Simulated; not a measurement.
Starting structure for S on the 1x1 (0001) surface of hexagonal WC (cut with top plane W), one in a 2x2 cell, started at the site 'over C at depth 1.4 Å'.

```xyz
29
Lattice="5.8441 0.0000 0.0000 -2.9221 5.0611 0.0000 0.0000 0.0000 28.0000" Properties=species:S:1:pos:R:3 pbc="T T T"
W      0.0000     0.0000     9.7753
W     -1.4610     2.5306     9.7753
W      2.9221     0.0000     9.7753
W      1.4610     2.5306     9.7753
C      1.4610     0.8435    11.1335
C      0.0000     3.3741    11.1335
C      4.3831     0.8435    11.1335
C      2.9221     3.3741    11.1335
W      0.0000     0.0000    12.5749
W     -1.4610     2.5306    12.5749
W      2.9221     0.0000    12.5749
W      1.4610     2.5306    12.5749
C      1.4610     0.8435    14.0000
C      0.0000     3.3741    14.0000
C      4.3831     0.8435    14.0000
C      2.9221     3.3741    14.0000
W      0.0000     0.0000    15.4251
W     -1.4610     2.5306    15.4251
W      2.9221     0.0000    15.4251
W      1.4610     2.5306    15.4251
C      1.4610     0.8435    16.8665
C      0.0000     3.3741    16.8665
C      4.3831     0.8435    16.8665
C      2.9221     3.3741    16.8665
W      0.0000     0.0000    18.2247
W     -1.4610     2.5306    18.2247
W      2.9221     0.0000    18.2247
W      1.4610     2.5306    18.2247
S      1.4610     0.8435    20.3847
```

These are PBE (plane waves to 420 eV, PAW) values and carry that method's errors.

Set-up: 29 atoms, 8.4 Å thick at the start under the adsorbate (thin: gaps and levels are the slab's own); mesh 6x6x1; 0.1 eV smearing; dipole correction on; 12 atoms held, the rest relaxed; start symmetry kept, larger cells not searched; no spin, no spin-orbit, no U, no dispersion correction. Held atoms (counted from 1): 1, 2, 3, 4, 5, 6, 7, 8, 9, 10, 11, 12.

Which atoms move most when this structure relaxes, how far, and what energy is gained?

the energy falls by 1.15 eV. At the end it is bonded to 3 W. In PBE it is, or lies within 0.03 eV of, the lowest of the starts that converged. Moves over a fifth of the largest (Å, atoms counted from 1):

| atom | Δx | Δy | Δz |
|---|---|---|---|
| S29 | 0.00 | 0.00 | -0.44 |

Path of the relaxation:

| step | E − E_final (eV) | largest force component (eV/Å) |
|---|---|---|
| 1 | 1.149 | 4.044 |
| 2 | 0.311 | 2.556 |
| 3 | 0.017 | 0.272 |
| 4 | 0.001 | 0.098 |
| 5 | 0.000 | 0.013 |
